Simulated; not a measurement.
Given:

```xyz
2
Lattice="3.1602 0.0000 0.0000 0.0000 3.1602 0.0000 1.5801 -1.5801 2.1654" Properties=species:S:1:pos:R:3 pbc="T T T"
Al     0.0000     0.0000     0.0000
N      3.1602     1.5801     1.0827
```

No spin polarisation.

All numbers come from PBE, PAW, 420 eV (no spin-orbit coupling). Settings: 13×13×13 k-points, 0.05 eV Fermi–Dirac smearing.

Q: Predict the band gap, pressure and hole mass.

A: The band gap comes out as 3.14 eV and the pressure (mean of the normal stresses, compression positive) comes out as -25.5 kbar. The hole mass comes out as 0.30 mₑ out of plane, 1.4 mₑ in plane (at Γ).

The cells carry an imposed strain or load. Effective masses come from finite differences of ±0.01 Å⁻¹. No phonon test of stability was made. The cell was made from AlN in the zinc blende structure (space group F-43m, No. 216) by this change: biaxial strain +1.50 %, plane normal [001], relaxed out of plane. This is not the structure that AlN has at room temperature and ambient pressure.
